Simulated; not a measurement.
# rock-salt MgO (1 1 1) on diamond (0 0 1) (film strained to the substrate, started from cuts of the bulks and a machine-learned relaxation; relaxed without spin polarisation, which leaves it falsely metallic)

A periodic stack without vacuum, rock-salt MgO (1 1 1) on diamond (0 0 1) (film strained to the substrate, started from cuts of the bulks and a machine-learned relaxation; relaxed without spin polarisation, which leaves it falsely metallic): substrate slab C96, film Mg20O25, surface cells [[-4, -1], [-2, -2]] and [[2, 1], [-1, 2]], film strained by -3.0 and +0.8 %, outermost planes C/C and O/O as cut, which need not be the usual terminations and can put a slab off its formula.

The start was prepared with a machine-learned potential, and the result is one local minimum, with the in-plane cell held and forces under 0.04 eV/Å in the run without spin polarisation; the film can end far from its bulk form.

Computed with PBE (plane waves to 420 eV, PAW). No spin–orbit coupling; PBE gaps are too small against experiment. Its k-point mesh 3×5×1, Fermi–Dirac width 0.05 eV.

The interface area is 38.3 Å² and the period is 25.69 Å. The gaps between the outermost planes at the two interfaces is 1.27 and 1.27 Å. The C–O contacts across the interfaces within 1.22 times the sum of covalent radii comes out as 10, mean 1.40 Å. A spin-polarised run at this geometry keeps a moment of 2.0 μB per cell, lies 0.59 eV lower and has a gap of 1.09 eV on the mesh, so the metallic state without spin is not the ground state. The geometry was not relaxed again with spin.

```
Mg20C96O25
1.0
    7.98623    -0.00002    -0.01817
    1.59721     4.79143    -0.08595
    1.60440     1.88297    25.65778
C Mg O
96 20 25
Direct
  0.65736   0.58111   0.05947
  0.32778   0.74585   0.05946
  0.66195   0.11046   0.05593
  0.32415   0.27920   0.05594
  0.98866   0.44525   0.05623
  0.99737   0.94093   0.05619
  0.49634   0.59733   0.03150
  0.17539   0.77170   0.02455
  0.49722   0.28617   0.02470
  0.15507   0.45227   0.02372
  0.81910   0.45015   0.02458
  0.83955   0.11025   0.02370
  0.82059   0.24238   0.12795
  0.48322   0.40461   0.12945
  0.81407   0.74918   0.12658
  0.48373   0.91176   0.12553
  0.15311   0.07967   0.12657
  0.14623   0.57958   0.12793
  0.65588   0.32954   0.09609
  0.31950   0.49768   0.09609
  0.65445   0.83866   0.08962
  0.32264   0.00458   0.08963
  0.99683   0.17448   0.09184
  0.97949   0.68314   0.09183
  0.64107   0.55753   0.19673
  0.30747   0.72438   0.19672
  0.64114   0.05524   0.19705
  0.30722   0.22225   0.19703
  0.97405   0.39030   0.19690
  0.97437   0.89013   0.19691
  0.47891   0.65095   0.16196
  0.14515   0.81906   0.16189
  0.47880   0.14604   0.16258
  0.14502   0.31745   0.16224
  0.81261   0.48533   0.16190
  0.81263   0.98361   0.16225
  0.79804   0.20246   0.26644
  0.46498   0.36933   0.26635
  0.79861   0.70196   0.26646
  0.46488   0.86904   0.26639
  0.13126   0.03574   0.26645
  0.13194   0.53562   0.26638
  0.63604   0.29639   0.23158
  0.30320   0.46286   0.23155
  0.63682   0.79554   0.23174
  0.30230   0.96289   0.23172
  0.96897   0.12991   0.23168
  0.97018   0.62925   0.23167
  0.62178   0.51538   0.33585
  0.28842   0.68167   0.33591
  0.62256   0.01453   0.33600
  0.28963   0.18101   0.33590
  0.95630   0.34803   0.33586
  0.95540   0.84806   0.33603
  0.45999   0.60896   0.30112
  0.12666   0.77529   0.30120
  0.46056   0.10846   0.30115
  0.12734   0.27518   0.30114
  0.79372   0.44188   0.30119
  0.79362   0.94159   0.30123
  0.77979   0.16488   0.40500
  0.44597   0.32731   0.40534
  0.77969   0.65997   0.40562
  0.44598   0.82559   0.40569
  0.11358   0.99347   0.40535
  0.11345   0.49186   0.40570
  0.61745   0.25568   0.37053
  0.28422   0.42079   0.37067
  0.61753   0.75339   0.37085
  0.28455   0.92062   0.37068
  0.95138   0.08867   0.37055
  0.95113   0.58654   0.37087
  0.60415   0.47225   0.47796
  0.27911   0.62777   0.47576
  0.60272   0.98138   0.47149
  0.26177   0.13643   0.47574
  0.93595   0.30634   0.47796
  0.93909   0.81324   0.47149
  0.44453   0.56173   0.44100
  0.11237   0.73134   0.43965
  0.43801   0.06854   0.43964
  0.10549   0.23125   0.44102
  0.77487   0.39916   0.44205
  0.77537   0.90631   0.43813
  0.76138   0.02474   0.54288
  0.41905   0.20065   0.54388
  0.76226   0.71356   0.53609
  0.43950   0.86076   0.54300
  0.10353   0.85864   0.54386
  0.08320   0.53922   0.54303
  0.59665   0.20045   0.51165
  0.26123   0.36998   0.51139
  0.60124   0.72981   0.50811
  0.26994   0.86566   0.51135
  0.93445   0.03172   0.51165
  0.93081   0.56508   0.50812
  0.33440   0.60016   0.64016
  0.55028   0.00097   0.64170
  0.74997   0.41491   0.63176
  0.94637   0.80365   0.64164
  0.16301   0.18623   0.64009
  0.93586   0.43573   0.73502
  0.13600   0.83821   0.73662
  0.33616   0.23720   0.73680
  0.53534   0.63445   0.73568
  0.73550   0.04368   0.73485
  0.52311   0.26727   0.83273
  0.72326   0.67648   0.83190
  0.92245   0.07374   0.83079
  0.12260   0.47273   0.83097
  0.32274   0.87520   0.83256
  0.09559   0.12469   0.92749
  0.31223   0.50729   0.92594
  0.50863   0.89608   0.93580
  0.70832   0.30997   0.92589
  0.92420   0.71076   0.92743
  0.48421   0.74265   0.59339
  0.75430   0.08185   0.59592
  0.02501   0.47245   0.59342
  0.12227   0.90504   0.59561
  0.38652   0.27251   0.59565
  0.14436   0.51746   0.68963
  0.34025   0.91862   0.68970
  0.54282   0.32292   0.68735
  0.74245   0.71444   0.68456
  0.94111   0.12515   0.68704
  0.72787   0.35746   0.78404
  0.92740   0.75771   0.78243
  0.12930   0.15547   0.78379
  0.33120   0.55323   0.78515
  0.53073   0.95347   0.78354
  0.31750   0.18577   0.88055
  0.51615   0.59649   0.88303
  0.71577   0.98802   0.88023
  0.91835   0.39231   0.87789
  0.11424   0.79347   0.87796
  0.87208   0.03842   0.97194
  0.13633   0.40588   0.97197
  0.23359   0.83847   0.97416
  0.50430   0.22908   0.97166
  0.77439   0.56827   0.97420
```
